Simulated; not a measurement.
## Fermi-surface data of Mo (Pm-3m)

Here is the system:

```xyz
1
Lattice="2.5736 0.0000 0.0000 0.0000 2.5736 0.0000 0.0000 0.0000 2.5736" Properties=species:S:1:pos:R:3 pbc="T T T"
Mo     0.0000     0.0000     0.0000
```

Calculation: r2SCAN, rigid bands (plane waves, PAW, scalar-relativistic). Condition of this run: functional r2SCAN on the same cell. Geometry: cell and atoms relaxed with PBEsol.

```yaml
density of states at the Fermi level: 1.07 states/(eV·cell), both spins
bare Sommerfeld coefficient: 2.5 mJ/(mol of atoms·K²)
drude_plasma_energy: 11.3 eV
root-mean-square Fermi velocity: 8.8e5 m/s
resistivity times τ: 3.8 ×10⁻²² Ω·m·s
resistivity_times_mean_free_path: 3.6 ×10⁻¹⁶ Ω·m²
```

A metal at this level (no band gap); rigid bands, thermally averaged at 300 K, both spins. Spin-orbit coupling is left out. τ is one relaxation time for all states; the product of resistivity and mean free path takes one path for all states instead.

Mo (Pm-3m) is not the form stable at room temperature and pressure; it is a metastable, high-pressure, high- or low-temperature or hypothetical form.
